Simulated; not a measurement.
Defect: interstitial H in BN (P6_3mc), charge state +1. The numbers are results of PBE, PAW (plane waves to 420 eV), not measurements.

Cell of 128 host sites held at the relaxed PBE lattice; the Γ point alone; Fermi-Dirac width 0.01 eV, spin-restricted; finite-size errors left in. Static, classical nuclei. The host's phase is taken as given; its stability against other phases was not computed. The charge state is imposed; whether it is stable for some Fermi level was not computed. Sites that were not tried may lie lower.

Barriers: single points on a 2×2×2 k-point mesh shifted by half a step along c at the bands' geometries.

The step: several atoms move together, H the farthest (a rearrangement that moves the defect's centre by under 1 Å). Atoms about the jump, Cartesian Å from the middle of the jump, before and after:

| atom | x0 | y0 | z0 | x1 | y1 | z1 |
|---|---|---|---|---|---|---|
| H1 | 0.23 | 0.39 | 0.00 | -0.23 | -0.39 | 0.00 |
| N2 | 0.60 | 1.33 | 0.08 | 0.65 | 1.12 | -0.04 |
| N3 | -0.64 | -1.13 | -0.04 | -0.85 | -1.18 | 0.08 |
| B4 | 0.66 | -0.76 | -0.71 | 0.98 | -0.19 | -0.71 |
| B5 | -0.69 | 1.94 | -0.54 | -0.66 | 1.85 | -0.57 |
| B6 | -1.93 | -0.36 | -0.57 | -2.03 | -0.37 | -0.54 |
| B7 | 0.62 | 1.19 | 1.65 | 0.63 | 1.11 | 1.58 |
| B8 | -0.65 | -1.10 | 1.58 | -0.72 | -1.14 | 1.65 |
| N9 | -1.92 | 1.12 | -0.02 | -1.93 | 1.10 | -0.02 |
| N10 | 0.63 | -0.34 | 2.08 | 0.60 | -0.37 | 2.08 |
| B11 | -1.93 | 1.12 | 1.58 | -1.94 | 1.11 | 1.58 |
| N12 | 1.91 | -1.12 | -0.04 | 1.93 | -1.09 | -0.04 |
| N13 | 0.63 | -0.42 | -2.15 | 0.67 | -0.34 | -2.15 |
| N14 | -0.66 | 1.88 | 2.13 | -0.65 | 1.84 | 2.08 |
| N15 | -1.92 | -0.36 | 2.08 | -1.96 | -0.36 | 2.13 |
| B16 | 1.92 | 1.88 | -0.54 | 1.95 | 1.89 | -0.57 |
| B17 | -0.67 | -2.63 | -0.57 | -0.67 | -2.60 | -0.54 |
| B18 | 1.90 | -1.10 | 1.57 | 1.90 | -1.10 | 1.57 |
| N19 | -0.65 | 1.85 | -2.12 | -0.65 | 1.85 | -2.14 |
| N20 | -1.93 | -0.36 | -2.14 | -1.93 | -0.36 | -2.12 |
| B21 | 0.62 | 1.12 | -2.64 | 0.63 | 1.15 | -2.69 |
| B22 | -0.68 | -1.12 | -2.69 | -0.66 | -1.10 | -2.64 |
| N23 | -0.68 | 3.38 | -0.01 | -0.65 | 3.31 | -0.03 |
| N24 | -3.20 | -1.09 | -0.03 | -3.26 | -1.10 | -0.01 |
| N25 | 1.91 | 1.87 | 2.12 | 1.90 | 1.85 | 2.09 |
| N26 | -0.65 | -2.57 | 2.09 | -0.67 | -2.59 | 2.12 |
| B27 | -1.93 | 1.11 | -2.66 | -1.93 | 1.12 | -2.66 |
| B28 | -3.21 | 1.85 | -0.55 | -3.21 | 1.86 | -0.55 |
| B29 | -0.66 | 3.35 | 1.58 | -0.66 | 3.32 | 1.56 |
| B30 | -3.21 | -1.09 | 1.56 | -3.24 | -1.10 | 1.58 |
| B31 | 3.19 | -0.36 | -0.56 | 3.23 | -0.35 | -0.56 |
| B32 | 1.92 | -2.63 | -0.56 | 1.91 | -2.58 | -0.56 |
| N33 | 3.17 | 1.11 | -0.02 | 3.19 | 1.12 | -0.03 |
| N34 | 0.62 | -3.33 | -0.03 | 0.62 | -3.30 | -0.02 |
| N35 | 1.90 | 1.84 | -2.12 | 1.92 | 1.87 | -2.14 |
| N36 | -0.66 | -2.59 | -2.14 | -0.65 | -2.56 | -2.12 |

**Question.** Where do these atoms stand at the saddle point, and how high is it?

**Answer.** 
```tsv
atom	x	y	z
H1	-0.23	0.13	0.14
N2	0.59	1.10	0.00
N3	-0.66	-1.07	0.00
B4	0.74	-0.43	-0.64
B5	-0.69	1.89	-0.57
B6	-1.98	-0.35	-0.57
B7	0.63	1.13	1.62
B8	-0.66	-1.11	1.62
N9	-1.95	1.12	-0.03
N10	0.63	-0.36	2.10
B11	-1.94	1.12	1.58
N12	1.92	-1.11	-0.03
N13	0.64	-0.37	-2.15
N14	-0.65	1.85	2.10
N15	-1.93	-0.36	2.10
B16	1.93	1.86	-0.56
B17	-0.65	-2.60	-0.56
B18	1.91	-1.10	1.58
N19	-0.65	1.85	-2.13
N20	-1.93	-0.36	-2.13
B21	0.63	1.12	-2.66
B22	-0.66	-1.11	-2.66
N23	-0.66	3.33	-0.02
N24	-3.21	-1.10	-0.02
N25	1.90	1.85	2.10
N26	-0.65	-2.58	2.10
B27	-1.94	1.12	-2.66
B28	-3.22	1.86	-0.55
B29	-0.65	3.33	1.57
B30	-3.21	-1.10	1.57
B31	3.20	-0.36	-0.56
B32	1.92	-2.59	-0.56
N33	3.18	1.11	-0.02
N34	0.63	-3.31	-0.02
N35	1.90	1.85	-2.13
N36	-0.65	-2.57	-2.13
```
It lies 0.29 eV above the start and 0.29 eV above the end. The saddle point's order was not checked, and it lies on a symmetry element of the cell, where a band can be held.
